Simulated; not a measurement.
Surface: beta-cristobalite SiO2(111) with single silanols, 2x2 cell, lowest Si atoms H-capped and held; cell 10.3 x 10.3 Å at 60°; in-plane lattice constant set by hand; about 7 Å thick over the host's atoms, 24 atoms held. Calculation: PBE-D3(BJ) (plane waves to 420 eV, PAW). Sampling: 1x1x1 k points. The slab states were run without spin polarisation. Results hold for this slab, coverage and mesh. Energies are static: no zero-point or thermal part. Each state was relaxed from one prepared geometry.

One TMG a cell is brought to beta-cristobalite SiO2(111) with single silanols. Relaxed result near the molecule:

```csv
atom,x (Å),y (Å),z (Å)
Si(0),10.346,0.010,7.614
O(17),11.808,0.733,7.508
O(18),9.243,1.095,7.091
O(28),11.132,5.186,7.474
O(48),10.082,-0.493,9.141
H(49),9.964,0.221,9.798
O(50),7.561,4.278,9.283
H(51),6.698,4.289,9.730
O(52),12.835,4.127,9.220
H(53),12.370,4.677,9.870
O(54),10.151,8.728,9.237
H(55),9.386,8.210,9.525
Ga(a0),8.928,4.035,11.126
C(a1),9.622,2.242,10.616
H(a2),10.342,2.334,9.792
H(a3),10.124,1.770,11.474
H(a4),8.764,1.625,10.314
C(a5),7.335,4.137,12.307
H(a6),6.615,3.331,12.106
H(a7),7.648,4.032,13.356
H(a8),6.819,5.104,12.223
C(a9),10.139,5.598,10.943
H(a10),11.064,5.420,11.515
H(a11),10.412,5.769,9.894
H(a12),9.701,6.524,11.340
```

**Question.** What is the adsorption energy against the free TMG and the slab before, and how much of it is dispersion?

**Answer.** -0.76 eV (negative: bound); the D3 term gives -0.43 eV of it. Bonds to the surface: O(50)-Ga(a0) 2.31 Å.

Here TMG is trimethylgallium. The cristobalite slab is an idealised model of a hydroxylated silica surface, not a relaxed bulk phase.
